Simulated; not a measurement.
Input and output of a self-consistent single point for ZrMnF6 (I4mm, 8 atoms in the cell) (unnamed code).

Computed with PBEsol+U, default PAW files made with PBE (plane waves; the unnamed code).

The change in words: lattice scaled by 0.98; basis.ecutwfc: 420 eV → 335 eV. Reference geometry:
```
ZrMnF6
1.0
    0.00000     4.12654     4.12654
    4.12654     0.00000     4.12654
    4.12654     4.12654     0.00000
Zr Mn F
1 1 6
Direct
  0.50606   0.50606   0.49394
  0.00000   0.00000   0.00000
  0.74500   0.25500   0.25500
  0.25500   0.74500   0.74500
  0.25500   0.74500   0.25500
  0.74500   0.25500   0.74500
  0.25500   0.25500   0.74500
  0.74500   0.74500   0.25500
```
Moments meant for the start (each program seeds them in its own way; μB, in the order of the atoms Zr Mn F F F F F F): 0.0 4.0 0.0 0.0 0.0 0.0 0.0 0.0.

Reference input (self-consistent single point, DFT, PBEsol+U, plane waves, default PAW files made with PBE): basis.ecutwfc = 420 eV; kpoints.mp_grid.grid = 3 3 3; hamiltonian.xc = pbesol; hamiltonian.pseudopotentials = {kind: paw} (the program's default PAW files); hamiltonian.hubbard.sites = [{species: Mn, l: d, u_eff: 3.9}] eV; hamiltonian.hubbard.projectors = ortho-atomic; magnetization.spin_polarized = true; scf.occupations.method = fermi_dirac; scf.occupations.width = 0.05 eV. This run's input differs from it in these lines:

Unnamed-code input:
```diff
@@ -2,5 +2,5 @@
   lattice:
-    - [0.000000, 4.126543, 4.126543]
-    - [4.126543, 0.000000, 4.126543]
-    - [4.126543, 4.126543, 0.000000]
+    - [0.000000, 4.044012, 4.044012]
+    - [4.044012, 0.000000, 4.044012]
+    - [4.044012, 4.044012, 0.000000]
   atoms:
@@ -15,3 +15,3 @@
 basis:
-  ecutwfc: 420.0
+  ecutwfc: 335.0
 kpoints:
```

Output, abridged:

```
SCF iter   1: F=—  HF=-12823.635123 eV  |F-HF|=—  |Δ(HF+E_count)|=         —  Δρ=3.14e-1 (↑1.26e-1 ↓3.14e-1)  dr2=2.70e2  dr2_m=1.22e1  M=2.291 μB ∫|m|=2.295 μB  β_m=0.30  ethr=3.10e-3  ⟨swp⟩=6.2  Hψ=2040  notcnv=0
all-band conjugate gradients solve this SCF's bands
preconditioner: auto → none
   [... lines left out ...]
SCF iter  12: F=—  HF=-12806.881637 eV  |F-HF|=—  |Δ(HF+E_count)|=   8.13e-8  Δρ=5.09e-6 (↑5.09e-6 ↓4.97e-6)  dr2=1.02e-7  dr2_m=4.00e-9  M=5.000 μB ∫|m|=5.005 μB  β_m=0.87  ethr=6.30e-9  ⟨swp⟩=2.1  Hψ=788  notcnv=0  defer=44
SCF iter  13: F=-12806.881638 eV  HF=-12806.881638 eV  |F-HF|=1.14e-8  |Δ(HF+E_count)|=   4.16e-7  Δρ=8.95e-7 (↑8.95e-7 ↓7.61e-7)  dr2=3.19e-9  dr2_m=1.93e-10  M=5.000 μB ∫|m|=5.005 μB  ethr=1.45e-10  ⟨swp⟩=11.3  Hψ=2164  notcnv=0
SCF 1 converged in 13 iterations: F = -12806.881638 eV  dr2 = 3.19e-9
Magnetization: 5.0000 μB (37.0000 up, 32.0000 down)
Absolute magnetization: 5.0052 μB (∫|ρ↑−ρ↓|, with the PAW one-centre terms)
Spin contamination: 0.0035 ħ² per cell (⟨S²⟩ above its minimum at these occupations)
Per-site moments (μB) at R_I (Å): [(0.01626054757535329, 0.7971845601257997), (4.185172103397591, 0.8507590245000001), (0.02213315023347052, 0.817645765789985), (0.022133150233470525, 0.8176457657899848), (0.02213315023347027, 0.817645765789985), [...]
Free energy (F): -12806.881638 eV
Internal energy: -12806.881638 eV  (E = F + TS)
E sigma→0 (E₀):  -12806.881638 eV
Fermi energy:    4.884497 eV
--- Forces (eV/Å), atoms counted from 1 ---
  atom   1  Zr    -0.00000000     0.00000000    -1.41334388
  atom   2  Mn     0.00000000     0.00000000     0.30794235
   [... lines left out ...]
--- Stress (GPa, compression-positive) ---
        5.468384       0.000000       0.000000
        0.000000       5.468384       0.000000
        0.000000      -0.000000       5.957032
  P = ⅓ Tr σ = 5.6313 GPa (56.313 kbar)
  The stress holds the Pulay correction. Without it, at fixed plane waves, as pw.x and ABINIT print it: P = -6.8850 GPa
Occupation matrices written to occupation_matrices
```

The run converged in 13 iterations. 

The starting cell comes from a database of computed structures (which also holds hypothetical and non-ambient phases and stackings), without a prior relaxation at this level. Its lattice was rescaled by up to half a per cent. One atom was moved a little off its site on purpose. For this run, on top of that: lattice scaled by 0.98. With one magnetic atom in the cell only a parallel order is possible. With U or open f shells several self-consistent states can exist. Forces in this geometry exceed 1 eV/Å. The unnamed code's pressure includes its estimate of the finite-basis (Pulay) stress. Without the estimate this run gives -6.88 GPa. The cutoff lies below the one recommended for these files.

These are the values that this program gave, and no reference: magnets with a U can end in a higher state.
